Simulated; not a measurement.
How far PBE and r2SCAN part for Ir, 4 layers

The reference is Ir in the fcc (Cu type) structure (space group Fm-3m, No. 225; a = 3.871 Å). Axes: x, y, z lie along the cube axes.

(Cell as relaxed with PBE.)

Levels (PAW): PBE (420 eV, spin-orbit coupling left out); r2SCAN (500 eV, spin-orbit coupling left out).

Each level relaxes its own structure.

| base | PBE | r2SCAN |
|---|---|---|
| volume per atom | 14.50 Å³ | 14.20 Å³ |
| lattice parameter a | 7.315 bohr | 7.265 bohr |
| band gap | zero | zero |

It is then changed as follows: a free-standing slab of 4 layers (4 atoms, 1 a layer) is cut normal to [111], with 15 Å of vacuum and the in-plane cell held at bulk.

```tsv
quantity	PBE	r2SCAN
shortest interatomic distance	5.110 bohr	5.065 bohr
excess energy per area of both faces (slab less bulk energy over the cell's area: twice a surface energy) (uncertain by up to 0.1 J/m²)	4.6 J/m²	5.0 J/m²
band gap	zero	zero
```

PBE's shortest interatomic distance lies 0.0441 bohr above r2SCAN's (0.9 %); PBE's excess energy per area of both faces lies 0.4 J/m² below r2SCAN's; the two agree on the band gap. Neither level is exact; r2SCAN is the comparison here, not a measurement.

The excess energy carries the mismatch between the slab's and the bulk's meshes. Whether these cells are dynamically stable was not tested. The final runs are not spin-polarised.
